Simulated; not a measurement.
Base system: GaAs in the zinc blende structure (space group F-43m, No. 216).

```cif
data_AsGa
_chemical_formula_sum 'As1 Ga1'
_space_group_name_H-M_alt 'P 1'
_space_group_IT_number 1
_cell_length_a 4.00182
_cell_length_b 4.00182
_cell_length_c 4.00182
_cell_angle_alpha 60.000
_cell_angle_beta 60.000
_cell_angle_gamma 60.000
loop_
_space_group_symop_operation_xyz
  'x, y, z'
loop_
_atom_site_label
_atom_site_type_symbol
_atom_site_fract_x
_atom_site_fract_y
_atom_site_fract_z
_atom_site_occupancy
As1 As 0.75000 0.75000 0.75000 1
Ga1 Ga 0.00000 0.00000 0.00000 1
```

The other end (x = 1) is AlAs in the zinc blende structure (space group F-43m, No. 216): 22.84 Å³/atom, gap 1.34 eV.

The values are results of DFT with PBEsol, PAW potentials and a 420 eV plane-wave cutoff, spin-orbit coupling left out, earlier PAW set, not measurements.

Base values:

* **Band gap**: 0.42 eV
* **Gap character**: direct at Γ
* **Electron mass**: 0.025 mₑ (at Γ)

It is then changed as follows: a fraction x = 0.333 of the Ga sites is given to Al, ordered in a cell of 6 atoms (starting symmetry P3m1) and fully relaxed.

Tabulated Pauling electronegativity and covalent radius: Ga 1.81, 1.22 Å; Al 1.61, 1.21 Å.

Starting cell:

```yaml
crystal:
  lattice:
    - [-2.83221, 0.00000, -2.83221]
    - [2.83221, -2.83221, 0.00000]
    - [-5.66441, -5.66441, 5.66441]
  atoms:
    - { symbol: As, position: [0.00000, 0.00000, 0.75000] }
    - { symbol: As, position: [0.33333, 0.66667, 0.41667] }
    - { symbol: As, position: [0.66667, 0.33333, 0.08333] }
    - { symbol: Ga, position: [0.00000, 0.00000, 0.00000] }
    - { symbol: Al, position: [0.33333, 0.66667, 0.66667] }
    - { symbol: Ga, position: [0.66667, 0.33333, 0.33333] }
```

**Question.** Estimate the effect on the deviation of the volume from the linear, band gap, gap character and electron mass.

**Answer.** The deviation of the volume from the linear (Vegard-type) interpolation amounts to 0.0 %; the band gap rises by 0.30 eV, from 0.42 eV to 0.72 eV; the gap character (in this cell's own zone, which can be folded) stays direct at Γ; the electron mass changes from 0.025 mₑ (at Γ) to 0.055 mₑ along c, 0.044 mₑ across (at Γ).

Each cell is one ordered arrangement of few atoms, which overstates ordering effects compared with a random alloy. Effective masses come from finite differences of ±0.01 Å⁻¹. Stability against distortions was not tested. Labels are those of the standard path for the cell's own space group.
